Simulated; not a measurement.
The reference is WS2 in the 2H-MoS2 type structure (space group P6_3/mmc, No. 194; a = 3.154 Å, c = 12.137 Å; layered, stacked along the Cartesian z axis). Axes: x lies along a and z along c of the hexagonal cell.

All numbers come from PBE-D3(BJ), scalar-relativistic without spin-orbit coupling.

Strains are applied to the cell and any free atomic positions relax; under biaxial strain the out-of-plane vector relaxes too.

One change was made to it. Results:

| quantity | base | after |
|---|---|---|
| pressure (mean of the normal stresses, compression positive) | 0.00 GPa | 4.48 GPa |
| valence-band top at Γ (three highest levels, from the VBM) | 0.00, -1.30, -1.42 eV | 0.00, -1.34, -1.55 eV |
| band gap | 0.88 eV | 0.78 eV |

Task: What was done to the base?
A. biaxial strain −2.80 %, plane normal [001], relaxed out of plane
B. uniaxial strain ε_xx = −1.39 %
C. isotropic strain −1.66 %

Result: C, isotropic strain −1.66 %. For comparison, the band gap in the other runs: uniaxial strain ε_xx = −1.39 % gives 0.88 eV; biaxial strain −2.80 %, plane normal [001], relaxed out of plane gives 0.95 eV.

Spin-orbit coupling, missing from the scalar runs, can matter with W. Gaps are Kohn–Sham eigenvalue differences; semilocal functionals usually give less than the measured gap. Stability against distortions was not tested.
